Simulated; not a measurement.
# How the smallest direct gap on the k points sampled of SiO2 (model structure, started from the alpha cristobalite type, P4₁2₁2, No. 92, 12 atoms in the cell) moves with the method

No measured value is used here.

```tsv
level (code)	value (eV)	cell (Å³/atom)
LDA	5.55	14.00
PBEsol	5.57	14.79
r²SCAN	6.35	14.29
r²SCAN+rVV10	6.35	13.48
```

Computed values are for a static lattice.  Each level is taken at its own relaxed cell. Cutoffs differ between the levels. The program's density-functional and Hartree–Fock values are scalar-relativistic unless marked +SOC, with PAW data made under PBE.

A model structure was made by putting elements into a prototype or built by hand; here it ended with the formula and space group of a phase in our tables.

The program is a first-principles code.
